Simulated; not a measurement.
Data:

```
HgSe
1.0
    0.00000     3.12999     3.17694
    3.12999     0.00000     3.17694
    3.12999     3.12999     0.00000
Hg Se
1 1
Cartesian
  0.00000   0.00000   0.00000
  4.69499   4.69499   4.76541
```

No spin polarisation.

All numbers come from PBE/PAW, no spin-orbit coupling. Settings: 13×13×13 k-points, 0.05 eV Fermi–Dirac smearing.

Predict the band gap, pressure and space group.

The band gap is zero and the pressure (mean of the normal stresses, compression positive) is -0.6 GPa. The space group comes out as I-4m2 (No. 119).

With Hg present, leaving out spin-orbit coupling can change the band edges. The cells carry an imposed strain or load. No phonon test of stability was made. The final runs are not spin-polarised. The cell was made from HgSe in the zinc blende structure (space group F-43m, No. 216) by this change: uniaxial strain ε_zz = +1.50 %. A zero or small gap of HgSe can be the functional's error rather than a property of the material.
